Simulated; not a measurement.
Levels about the gap of amorphous Si₂₆O₄₆ (72 atoms in a cell of 1110 Å³, 2.19 g/cm³; zone centre alone, so wide bands show as single levels with stretches between that a denser mesh fills), at the geometry that PBE relaxed, where it gives 0.0 GPa on a denser mesh. The participation number counts the atoms over which a state spreads; weights are charges in smoothed Voronoi cells. The levels come from a single point, so bond lengths are those of that geometry. Method of the levels: r2SCAN, scalar-relativistic without spin-orbit coupling. Sampling: the zone centre alone; Fermi-Dirac width 0.01 eV; collinear spin, started from moments on atoms (at the end a net moment of 0.0 μB, with unpaired spins of both signs, a broken-symmetry state; no other order was tried). The usual formal charges leave 12 electrons over, so the level spacing at the Fermi energy parts defect or band states and needn't be the band gap. At PBE the levels at both edges of the gap are localised (band-tail or defect states), and the nearest spread-out levels lie 4.0 eV apart at the zone centre.

It comes from a melt-quench run on a machine-learned potential (CHGNet), relaxed afterwards by DFT. O atoms were pushed apart under 1.9 Å during the dynamics, to hinder bonds among them. The hot cell started wider than the set density and was brought back towards it in steps. It is the lowest in DFT energy of 2 quenches. It is a model cell: composition and starting density were chosen by hand, and all elements were melted together. No dispersion term was used. Its density started from a set value of 2.24 and ended at 2.19 g/cm³. Cooling (nominally 88 K/ps over its main leg) ran many orders faster than in experiment, which tends to leave more defects and strain. One small periodic cell is one sample of the glass; other quenches scatter about these values. Volume and shape were free in the relaxation.

| E - E(highest filled), eV | filling | spin | participation number | largest on | weight Si | weight O |
|---|---|---|---|---|---|---|
| -2.63 | filled | up | 11.0 | O, 2 neighbours | 0.39 | 0.61 |
| -1.80 | filled | up | 12.0 | Si, 3 neighbours | 0.60 | 0.40 |
| -1.78 | filled | dn | 12.1 | Si, 3 neighbours | 0.60 | 0.40 |
| -1.31 | filled | dn | 8.3 | Si, 2 neighbours | 0.62 | 0.38 |
| -1.29 | filled | up | 8.4 | Si, 2 neighbours | 0.62 | 0.38 |
| -0.06 | filled | dn | 5.4 | Si, 3 neighbours | 0.72 | 0.28 |
| 0.00 | filled | up | 6.7 | Si, 3 neighbours | 0.72 | 0.28 |
| 0.98 | empty | up | 8.2 | Si, 3 neighbours | 0.70 | 0.30 |
| 1.34 | empty | dn | 5.5 | Si, 3 neighbours | 0.70 | 0.30 |
| 2.23 | empty | dn | 5.0 | Si, 2 neighbours | 0.69 | 0.31 |
| 2.29 | empty | up | 4.8 | Si, 2 neighbours | 0.69 | 0.31 |
| 3.09 | empty | dn | 30.8 | Si, 3 neighbours | 0.47 | 0.53 |
| 3.09 | empty | up | 36.3 | Si, 3 neighbours | 0.44 | 0.56 |
| 3.24 | empty | dn | 21.8 | Si, 2 neighbours | 0.53 | 0.47 |

Most localised among these is the empty level at +2.29 eV, on a Si atom, which has 2 neighbours (O 1.65 Å, O 1.66 Å).
